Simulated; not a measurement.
Subject: the formation energy of ZnMo2N (P6₃/mmc) from the elements. Reaction: Zn (hcp) + 2 Mo (bcc) + 1/2 N2 (gas) → ZnMo2N (P6₃/mmc). A negative value means that the right-hand side lies lower. The value is per atom of the solid.

ZnMo2N (P6₃/mmc), 8 atoms in the cell; this is a structure built by hand that this text hasn't matched to a measured one; spin state with PBE: run without spin, k-point mesh 24×24×4 on the run's own vectors.
```yaml
crystal:
  lattice:
    - [2.83732, 0.00000, 0.00000]
    - [-1.41866, 2.45719, 0.00000]
    - [0.00000, 0.00000, 14.66339]
  atoms:
    - { symbol: Zn, position: [0.33333, 0.66667, 0.75000] }
    - { symbol: Zn, position: [0.66667, 0.33333, 0.25000] }
    - { symbol: Mo, position: [0.33333, 0.66667, 0.09502] }
    - { symbol: Mo, position: [0.66667, 0.33333, 0.59502] }
    - { symbol: Mo, position: [0.66667, 0.33333, 0.90498] }
    - { symbol: Mo, position: [0.33333, 0.66667, 0.40498] }
    - { symbol: N, position: [0.00000, 0.00000, 0.00000] }
    - { symbol: N, position: [0.00000, 0.00000, 0.50000] }
```

Zn (hcp, P6₃/mmc), 2 atoms in the cell, k-point mesh 30×30×12 on the run's own vectors. Conventional cell: a = b = 2.647 Å, c = 5.019 Å, α = β = 90.00°, γ = 120.00°.

Mo (bcc, Im-3m), 1 atom in the cell; spin state with PBE: run without spin, k-point mesh 26×26×26 on the run's own vectors. Conventional cell: a = b = c = 3.1612 Å, α = β = γ = 90.00°.

An isolated N2 molecule (singlet) in a box of 11 × 11 × 13 Å.

Plane-wave PAW calculations with the program, its default PAW set, cutoff 500 eV. The structures are at rest with PBE; other levels are single points on them. Neutral cells; Fermi-Dirac smearing of at most 0.10 eV in the solids, energies taken to zero width. The lattices are those relaxed with PBE, so at other levels the solids can be strained. A dispersion term (D3(BJ), or D4 for r2SCAN) was computed beside these levels and is taken off wherever the name lacks it. No zero-point or thermal terms. The structures are the rest points that the relaxations reached, not proven lowest. The d electrons get no Hubbard U.

**Question.** What value does r2SCAN give?

**Answer.** -0.16 eV/atom, for Zn (hcp) + 2 Mo (bcc) + 1/2 N2 (gas) → ZnMo2N (P6₃/mmc).
